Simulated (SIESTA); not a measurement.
A self-consistent single point of SrAl₂ (Imm2, 6 atoms in the cell) with SIESTA.

Method of the run: GGA PBEsol, numerical atomic orbitals TZP, PseudoDojo PBEsol standard norm-conserving potentials (rewritten from UPF to PSML) in SIESTA 5.4.2.

```xyz
6
Lattice="-2.3920 3.9411 3.9329 2.3920 -3.9411 3.9329 2.3920 3.9411 -3.9329" Properties=species:S:1:pos:R:3 pbc="T T T"
Sr     2.3920     1.9706     0.4459
Sr     0.0000     1.9706     3.5370
Al     2.3920    -0.5402     2.6694
Al     0.0000     4.4814     1.2635
Al     0.0000     0.5402     6.6023
Al     2.3920     3.4009    -2.6694
```

Reference input (self-consistent single point, DFT, GGA PBEsol, numerical atomic orbitals TZP, PseudoDojo PBEsol standard norm-conserving potentials (rewritten from UPF to PSML)): XC.functional = GGA; XC.authors = PBEsol; potentials = PseudoDojo PBEsol standard; PAO.BasisSize = TZP; PAO.EnergyShift = 0.01 Ry; MeshCutoff = 300 Ry; kgrid.MonkhorstPack = 4 4 4; OccupationFunction = MP; OccupationMPOrder = 0; ElectronicTemperature = 1160.45 K; MaxSCFIterations = 150; SCF.Mixer.Method = Pulay. This run's input differs from it in these lines:

```diff
@@ -32,9 +32,8 @@
 %block kgrid.MonkhorstPack
-    4   0   0  0.0
-    0   4   0  0.0
-    0   0   4  0.0
+    7   0   0  0.0
+    0   7   0  0.0
+    0   0   7  0.0
 %endblock kgrid.MonkhorstPack
-OccupationFunction           MP
-OccupationMPOrder            0
-ElectronicTemperature        1160.45 K
+OccupationFunction           FD
+ElectronicTemperature        11604.52 K
```

Log, with long lists cut:

```
        iscf     Eharris(eV)        E_KS(eV)     FreeEng(eV)     dDmax    Ef(eV) dHmax(eV)
   scf:    1    -2083.287346    -2105.945663    -2114.903661  1.734561 -4.496434  3.502625
   scf:    2    -2106.283276    -2106.121787    -2115.119956  0.046697 -4.462673  2.917632
   scf:    3    -2106.424607    -2106.344503    -2115.465350  0.164465 -4.357424  0.942108
   scf:    4    -2106.361602    -2106.360965    -2115.504112  0.041669 -4.339937  0.149643
   scf:    5    -2106.350367    -2106.356212    -2115.504475  0.007285 -4.337421  0.069669
   [... 5 lines left out ...]
   scf:   11    -2106.361040    -2106.361079    -2115.505600  0.000057 -4.347167  0.000160
   scf:   12    -2106.361059    -2106.361069    -2115.505600  0.000011 -4.347162  0.000130
   scf:   13    -2106.361021    -2106.361045    -2115.505600  0.000049 -4.347163  0.000008
   scf:   14    -2106.361044    -2106.361045    -2115.505600  0.000001 -4.347163  0.000007
SCF Convergence by DM+H criterion
max |DM_out - DM_in|         :     0.0000006375
max |H_out - H_in|      (eV) :     0.0000065449
SCF cycle converged after 14 iterations

Using DM_out to compute the final energy and forces

siesta: E_KS(eV) =            -2106.3610

siesta: E_KS - E_eggbox =     -2106.3610

siesta: Atomic forces (eV/Ang):
     1    0.000111    0.000210    0.211461
     2    0.000140   -0.000189   -0.449920
     3    0.000154    0.162744   -0.088750
     4   -0.000145   -0.212442    0.207895
     5    0.000133   -0.162344   -0.088504
     6   -0.000134    0.211952    0.207591
   Tot    0.000259   -0.000069   -0.000226
   Max    0.449920
   Res    0.165339    sqrt( Sum f_i^2 / 3N )
   Max    0.449920    constrained

   [... lines left out ...]
siesta: FreeEng =     -2115.505600
siesta: Cell volume =        148.303252 Ang**3
siesta:          71.28088511         82.14189729  kBar
   [... lines left out ...]
             -0.496   0.890   0.816   0.837   0.064   0.074   0.096   0.091

              0.099

mulliken: Qtot =       32.000

Mulliken Atomic Populations:
Atom #   charge [q] valence [e]  Species
     1     1.015421    8.984579  Sr
     2     1.045487    8.954513  Sr
     3    -0.517828    3.517828  Al
     4    -0.512621    3.512621  Al
     5    -0.517844    3.517844  Al
     6    -0.512616    3.512616  Al
 Total     0.000000
```

The run converged in 14 iterations. Against the reference run the free energy falls by 717 meV/atom, the pressure goes from 3.65 to 7.13 GPa and the largest force goes from 0.186 to 0.450 eV/Å.

The starting cell comes from a database of computed structures (which also holds hypothetical and non-ambient phases and stackings), without a prior relaxation at this level. Its lattice was rescaled by up to half a per cent. One atom was moved a little off its site on purpose. Values carry the incompleteness of an atom-centred basis. The Fermi–Dirac smearing of 11604.52 K (about 1 eV) is far too wide for ground-state properties: the free energy falls through the electronic entropy term, and the pressure and forces are those of hot electrons. The pressure of about 7 GPa is therefore no measure of how far the cell is from its ground-state equilibrium volume; the reference run gives 3.65 GPa.

Cost on one core of a shared machine: roughly 4 min.
